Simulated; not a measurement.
# (Al,Ga)N: Al19Ga8N27

A 54-atom cell of (Al,Ga)N started in the zinc blende structure, site fractions Al 0.704, Ga 0.296, short-range order -0.01 in the first shell of the mixed sites (0 is random, a negative value favours unlike neighbours), space group P1 at the end.

The mixing enthalpy is taken against the end members in the zinc blende type (which need not be the stable form of AlN and GaN), relaxed in the same cell and mesh.

The numbers are results of PBE (plane waves to 420 eV, PAW), not measurements. Spin–orbit coupling is left out; PBE gaps are too small against experiment. Its k-point mesh 2×2×2 shifted by 0.5, 0.5, 0.5, Fermi–Dirac width 0.01 eV.

volume per atom: 10.98 Å³
Al–N bonds: 1.910 Å on average, from 1.891 to 1.924 (76)
Ga–N bonds: 1.963 Å on average, from 1.952 to 1.978 (32)
mixing enthalpy per site of the mixed sublattice: 6 meV
departure of the mean lattice parameter from Vegard's line: under 0.15 %, inside the noise of the relaxations
PBE gap over the mesh and listed points off it: 3.08 eV

```xyz
54
Lattice="-0.0010 6.6664 6.6679 6.6699 -0.0011 6.6680 6.6698 6.6664 -0.0009" Properties=species:S:1:pos:R:3 pbc="T T T"
Al    -0.0068     0.0119     0.0066
Al     2.2097     2.2131    -0.0065
Al     4.4464     4.4577    -0.0016
Al     2.2096     0.0061     2.2290
Ga     4.4458     2.2140     2.2157
Al     6.6762     4.4502     2.2206
Al     4.4338     0.0081     4.4642
Al     6.6820     2.2184     4.4581
Al     8.8806     4.4502     4.4533
Al     0.0046     2.2053     2.2101
Ga     2.2228     4.4443     2.2095
Al     4.4524     6.6723     2.2090
Al     2.2162     2.2001     4.4507
Ga     4.4583     4.4500     4.4513
Al     6.6818     6.6672     4.4462
Al     4.4525     2.2041     6.6690
Al     6.6746     4.4370     6.6554
Al     8.8994     6.6746     6.6549
Ga     0.0007     4.4441     4.4563
Al     2.2223     6.6825     4.4505
Ga     4.4400     8.8748     4.4521
Ga     2.2157     4.4440     6.6747
Al     4.4455     6.6705     6.6606
Al     6.6776     8.8817     6.6661
Ga     4.4406     4.4428     8.8837
Ga     6.6775     6.6789     8.8830
Al     8.8867     8.8799     8.8890
N      1.1111     1.1091     1.1104
N      3.3340     3.3304     1.0472
N      5.5596     5.5563     1.1100
N      3.3044     1.0811     3.3641
N      5.6184     3.3294     3.3343
N      7.7805     5.5559     3.3341
N      5.5590     1.1104     5.5569
N      7.7819     3.3311     5.5581
N     10.0037     5.5560     5.5572
N      1.1111     3.2737     3.3333
N      3.3342     5.6157     3.3333
N      5.5891     7.7465     3.3037
N      3.3340     3.2727     5.5571
N      5.5907     5.5879     5.5879
N      7.7811     7.7779     5.5573
N      5.5886     3.3014     7.7482
N      7.7822     5.5576     7.7153
N     10.0039     7.7774     7.7783
N      1.1105     5.6174     5.5585
N      3.3026     7.7453     5.5891
N      5.5574     9.9979     5.6161
N      3.3320     5.6173     7.7796
N      5.5584     7.7763     7.7168
N      7.7508     9.9670     7.8086
N      5.5290     5.5879    10.0312
N      7.8113     7.8057    10.0329
N      9.9442     9.9983    10.0031
```
